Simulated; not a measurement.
Checking a run of the unnamed code on CuPt7 (Fm-3m, 8 atoms in the cell). The aim is a self-consistent single point with DFT, PBEsol, plane waves, default PAW files made with PBE.

Input as run:

Unnamed-code input:
```yaml
crystal:
  lattice:
    - [0.000000, 3.894550, 3.894550]
    - [3.894550, 0.000000, 3.894550]
    - [3.894550, 3.894550, 0.000000]
  atoms:
    - { symbol: Pt, position: [0.500000, 0.500000, 0.500000] }
    - { symbol: Pt, position: [0.500000, 0.000000, 0.000000] }
    - { symbol: Pt, position: [0.500000, 0.000000, 0.500000] }
    - { symbol: Pt, position: [0.000000, 0.500000, 0.500000] }
    - { symbol: Pt, position: [0.000000, 0.500000, 0.000000] }
    - { symbol: Pt, position: [0.500000, 0.500000, 0.000000] }
    - { symbol: Pt, position: [0.000000, 0.000000, 0.500000] }
    - { symbol: Cu, position: [0.000000, 0.000000, 0.000000] }
basis:
  ecutrho_ratio: 1
kpoints:
  mp_grid: { grid: [6, 6, 6] }
hamiltonian:
  xc: pbesol
  pseudopotentials: { kind: paw }
scf:
  occupations: { method: gaussian, width: 0.05 eV }
output:
  forces: true
  eigenvalues: true
  stress: true
```

Output (repeated stretches shortened):

```
WARN basis.ecutwfc = 420 eV, the default
WARN basis.ecutrho_ratio = 1 (ecutrho = 420 eV) is below the records' recommended cutoff
   [... lines left out ...]
Pseudopotential: Cu, paw, valence charge 19
Crystal: 8 atoms, lattice volume = 118.141 Å³
Basis set: ecut = 420 eV, 2277 PW (Γ), exchange–correlation on 60×60×60 points (8 copies of the dense FFT grid, shifted against one another)
Bands: 87, of which v1, the nominal top of the filled ones, is band 73 counted from 1 (72 counted from 0)
Symmetry: 48 space group operations
Space group: Fm-3m (ITA 225), of the structure as read, at distance tolerance 4.9e-5 Å
k-points: 16 of 216
PAW frozen core: Pt, regenerated for the run's functional, and the local potential with it
PAW frozen core: Cu, regenerated for the run's functional, and the local potential with it
Initial density: superposition of atomic densities (neutral atoms: chi_scale 0, normalization atom), corrected by the library's trained network
Initial wavefunctions: pseudopotential atomic-orbital guess
Eigensolver: davidson
Functional: x = pbesol(κ = 0.804, μ = 0.12345679012345678), c = pbesol(β = 0.046)
SCF iter   1: F=—  HF=-93278.971334 eV  |F-HF|=—  |Δ(HF+E_count)|=         —  Δρ=1.14e-2  dr2=1.61e-1  ethr=1.77e-3  ⟨swp⟩=5.5  Hψ=4615  notcnv=0  defer=48
all-band conjugate gradients solve this SCF's bands
preconditioner: auto → LDOS
SCF iter   2: F=—  HF=-93278.992650 eV  |F-HF|=—  |Δ(HF+E_count)|=   2.13e-2  Δρ=1.82e-2  dr2=3.50e-1  ethr=1.11e-4  ⟨swp⟩=2.0  Hψ=2413  notcnv=0  defer=112
   [... lines left out ...]
SCF iter   6: F=—  HF=-93278.949401 eV  |F-HF|=—  |Δ(HF+E_count)|=   8.85e-6  Δρ=6.01e-5  dr2=4.96e-6  ethr=1.02e-7  ⟨swp⟩=2.0  Hψ=1574  notcnv=0  defer=110
SCF iter   7: F=—  HF=-93278.949410 eV  |F-HF|=—  |Δ(HF+E_count)|=   8.67e-6  Δρ=1.24e-5  dr2=3.32e-7  ethr=3.42e-9  ⟨swp⟩=2.0  Hψ=1758  notcnv=0  defer=110
SCF iter   8: F=-93278.949410 eV  HF=-93278.949410 eV  |F-HF|=8.56e-8  |Δ(HF+E_count)|=   3.10e-8  Δρ=6.46e-6  dr2=9.07e-8  ethr=6.90e-11  ⟨swp⟩=8.5  Hψ=5240  notcnv=0
SCF 1 converged in 8 iterations: F = -93278.949410 eV  dr2 = 9.07e-8
Free energy (F): -93278.949410 eV
Internal energy: -93278.935253 eV  (E = F + TS)
E sigma→0 (E₀):  -93278.942331 eV
Entropy (-TS):   -0.014156 eV (-1.770 meV/atom)
Fermi energy:    22.360659 eV
--- Forces (eV/Å), atoms counted from 1 ---
  atom   1  Pt    -0.00000000     0.00000000     0.00000000
   [... zero for the other atoms too ...]
--- Stress (GPa, compression-positive) ---
       12.087548       0.000000      -0.000000
       -0.000000      12.087548      -0.000000
        0.000000       0.000000      12.087548
  P = ⅓ Tr σ = 12.0875 GPa (120.875 kbar)
  The stress holds the Pulay correction, which leaves out the density cutoff's part. Without it, at fixed plane waves, as pw.x and ABINIT print it …
settings of this run that can trade accuracy for cost: basis.ecutrho_ratio < 4. Do not mix this run's numbers with those of runs without the same settings …
```

Task: Is this run sound? If not, what is wrong?

Result: The run is not sound. The fault is a density cutoff or grid that is too coarse. The density and potential grid has to resolve products of orbitals and any augmentation charge. To fix it, restore the density cutoff. The run converged in 8 iterations without an error; against the sound input the free energy goes down by 357 meV/atom and the pressure goes from -2.49 to 12.09 GPa. The full log also holds (shortened here): “WARN basis.ecutrho_ratio = 1 (ecutrho = 420 eV) is below the records' recommended cutoff”. At a fixed set of plane waves, without the program's Pulay estimate, the pressure is 11.95 GPa against -2.56 GPa.

An input that runs soundly differs in these lines (not the only fix; some lines may just follow from the change or write a value another way):
```diff
-basis:
-  ecutrho_ratio: 1
```

With that input, the run converged in 7 iterations: free energy E − TS (on the zero of these files) -93276.0938 eV; Fermi level (on the code's own zero) 22.35 eV; pressure -2.49 GPa (DFT, PBEsol, plane waves, default PAW files made with PBE).

On the sound input: the starting cell comes from a database of published, mostly measured structures (it also holds non-ambient and calculated ones), without a prior relaxation at this level. Spin-orbit coupling is off. Spin polarisation is off. The unnamed code's pressure includes its estimate of the finite-basis (Pulay) stress.
